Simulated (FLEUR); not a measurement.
**Parameter sweep on a (001) slab of Re (cut from a parent of space group no. 194; 4 atoms in the cell)**

```
Re
1.0
    2.73873     0.00000     0.00000
   -1.36936     2.37181     0.00000
    0.00000     0.00000    16.70410
Re
4
Cartesian
  0.00000   0.00000  11.70410
  0.00000   0.00000   7.23470
  0.00000   1.58120   5.00000
  1.36936   0.79060   9.46940
```

Base run A: PBE, all-electron FLAPW (FLEUR, film geometry), scalar-relativistic valence run with FLEUR, self-consistent single point.

Its settings: Kmax = 4.4 1/bohr; GmaxXC = 17.6 1/bohr; xcFunctional = pbe; jspins = 1; l_soc = F; mode = gauss; fermiSmearingEnergy = 0.00999582 Htr; mesh (inpgen div1-3) = 7 7 1; inpgen gamma flag = false; Gmax = 17.6 1/bohr; numbands = 0; maxIterBroyd = 15; imix = Anderson; alpha = 0.05; precondParam = 0.8; minDistance = 1e-05 me/bohr^3; ctail = T; kcrel = 0; coretail_lmax = 0; theta = 0.

The starting cell comes from a database of computed structures (which also holds hypothetical and non-ambient phases and stackings), without a prior relaxation at this level. Here it is a double-hcp stacking (ABAC) of Re, whose stable form is hcp. The slab is cut from that crystal, and its faces are unrelaxed. Its lattice was rescaled in the plane by a random factor within 2.5 % of one. Spin polarisation is off. Values depend on the basis (sphere radii, cutoffs, local orbitals), which need not be converged. All runs use the same 7 7 1 mesh, whose convergence was not tested, so the changes with smearing can include mesh error, above all at the small widths. In the base run, forces exceed 1 eV/Å.

ΔE is the total energy (no entropy term) per atom less that of run A. A dash stands where there is no value to compare (another energy zero or no entropy term, no result, no spin, no clean gap, or a mesh too coarse for one). 

Run A gave: largest force (eV/Å) 1.629.

Runs:
- B: fermiSmearingEnergy, mode = 0.00183747 Htr, gauss
- C: fermiSmearingEnergy, mode = 0.00367493 Htr, gauss
- D: fermiSmearingEnergy, mode = 0.00734986 Htr, hist
- E: fermiSmearingEnergy, mode = 0.0110248 Htr, hist

Q: What does run B change against A?

A: The total energy goes down by 9.5 meV/atom and the largest force goes from 1.629 to 1.848 eV/Å.

Q: What does run C change against A?

A: The total energy falls by 8.6 meV/atom and the largest force goes from 1.629 to 1.780 eV/Å.

Q: What does run E change against A?

A: The largest force goes from 1.629 to 1.246 eV/Å.

| run | ΔE (meV/atom) | largest force (eV/Å) |
|---|---|---|
| A | 0.00 | 1.629 |
| B | -9.5 | 1.848 |
| C | -8.6 | 1.780 |
| D | – | 1.441 |
| E | – | 1.246 |
